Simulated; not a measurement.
Start from MoP (space group P-6m2, No. 187; a = 3.2422 Å, c = 3.1942 Å; relaxed with 0.1 eV smearing). Axes: x lies along a and z along c of the hexagonal cell.

All numbers come from plane-wave PAW DFT at the PBE level (unnamed code 420 eV), without spin-orbit coupling.

Base values:

| Quantity | Result |
|---|---|
| Shortest interatomic distance | 2.461 Å |

The change: a pure shear with ε_xz = ε_zx = 0.0018; the atoms relax in the strained cell.

Question: Predict the new stress.

Answer: The stress (xx, yy, zz, yz, xz, xy; compression positive) amounts to (0.0, 0.0, 0.0, 0.0, -0.6, 0.0) GPa.

Question: What does the calculation give for the energy relative to the base after the change?

Answer: The energy stays essentially unchanged.

Question: What does the calculation give for the shortest interatomic distance after the change?

Answer: The shortest interatomic distance falls by 0.004 Å to 2.457 Å.

Whether these cells are dynamically stable was not tested. The final runs are not spin-polarised. An odd electron count without spin: MoP.
